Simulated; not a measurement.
**Nb5Si3 under a change: tensor shear ε_xz = +1.81 %**

The parent structure is Nb$_{5}$Si$_{3}$ (space group P6_3/mcm, No. 193; a = 7.508 Å, c = 5.224 Å). Axes: x lies along a and z along c of the hexagonal cell.

Now apply this change: tensor shear ε_xz = +1.81 % (engineering shear γ = 0.0362); the atoms relax in the strained cell.

Computed with an electronic-structure code, PBEsol, PAW, cutoff 420 eV, no SOC. Γ-centred 6×6×7 mesh, Fermi–Dirac width 0.05 eV.

The space group changes from P6_3/mcm (No. 193) to C2/m (No. 12) and the shortest interatomic distance increases by 0.003 Å to 2.592 Å. The energy shrinks by 1.5 meV/atom and the pressure (mean of the normal stresses, compression positive) stays 0.0 GPa. The band gap stays zero and the stress (xx, yy, zz, yz, xz, xy; compression positive) comes out as (-1.6, 1.1, 0.4, 0.0, -0.7, 0.0) GPa (rough).

Without a gap, meshes like the base's 6×6×7 leave anisotropic stresses uncertain by several tenths of a GPa, and small strain energies with them. Whether these cells are dynamically stable was not tested. The final runs are not spin-polarised. Under tensor shear ε_xz = +1.81 % the cell ends below the base's energy or with stress of the wrong sign: the atoms slid into a distortion or the cell is elastically unstable, so the base is not a stable minimum at this level.
